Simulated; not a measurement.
Start from ZnCu in the CsCl type structure (space group Pm-3m, No. 221; a = 2.908 Å; relaxed with 0.1 eV smearing). Axes: x, y, z lie along the cube axes.

Computed with PBEsol/PAW, no SOC.

For the base:

The shortest interatomic distance is 2.519 Å.

One thing is altered: the cell is compressed by 1.50 % along z with no lateral relaxation; the atoms relax in the strained cell.

**Question.** Predict the new shortest interatomic distance.

**Answer.** The shortest interatomic distance falls by 0.013 Å to 2.506 Å.

**Question.** What happens to the energy relative to the base?

**Answer.** The energy increases by 1.2 meV/atom.

**Question.** What happens to the stress?

**Answer.** The stress (xx, yy, zz, yz, xz, xy; compression positive) is (2.1, 2.1, 2.2, 0.0, 0.0, 0.0) GPa.

Stability against distortions was not tested. All final runs are without spin polarisation.
